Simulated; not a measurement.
**Na2S: element substitutions**

Consider Na$_{2}$S in the anti-CdI2 type structure (space group P-3m1, No. 164; a = 4.339 Å, c = 4.181 Å).

Each row replaces one element on all its sites; cell and atoms are relaxed.

Levels (PAW): PBE-D3(BJ) (420 eV, scalar-relativistic without spin-orbit coupling); PBEsol-D3(BJ) (420 eV, scalar-relativistic without spin-orbit coupling).

The base cell above is that of PBE-D3(BJ); each level relaxes its own structures.

```csv
case,"shift of the gap caused by the change, PBE-D3(BJ)","shift of the gap caused by the change, PBEsol-D3(BJ)"
S → Se,-0.49 eV,-0.52 eV
Na → Cs,+0.38 eV,+0.68 eV
Na → Rb,+0.27 eV,+0.49 eV
S → Te,-0.63 eV,-0.67 eV
```

The two levels differ by at most 0.29 eV. They put the cases in the same order.

Spin-orbit coupling is missing from the scalar runs, and it is large for Te. A substituted structure can be a hypothetical phase: it was relaxed in the symmetry of its start and not tested for stability. The base is a generated model structure; Na2S need not exist in this form. Cs2S changed shape or symmetry markedly on relaxing and may have left the parent's structure type.
